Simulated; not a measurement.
Here is the system:

```xyz
2
Lattice="0.0000 2.2601 2.3166 2.2601 0.0000 2.3166 2.2601 2.2601 0.0000" Properties=species:S:1:pos:R:3 pbc="T T T"
B      0.0000     0.0000     0.0000
P      1.1300     1.1300     1.1583
```

No spin polarisation.

Level of theory: PBEsol, PAW, 420 eV (no spin-orbit coupling). Γ-centred 13×13×13 mesh, Fermi–Dirac width 0.05 eV.

Task: Predict the electron mass.

Result: 1.2 mₑ along k, 0.22 mₑ across (off the special points).

Task: What band gap does the calculation give?

Result: 0.98 eV.

The cells carry an imposed strain or load. Masses are band curvatures over ±0.01 Å⁻¹ around the edge. Along k means along the line from Γ to the band edge. No phonon test of stability was made. The cell was made from BP in the zinc blende structure (space group F-43m, No. 216) by this change: uniaxial strain ε_zz = +2.50 %.
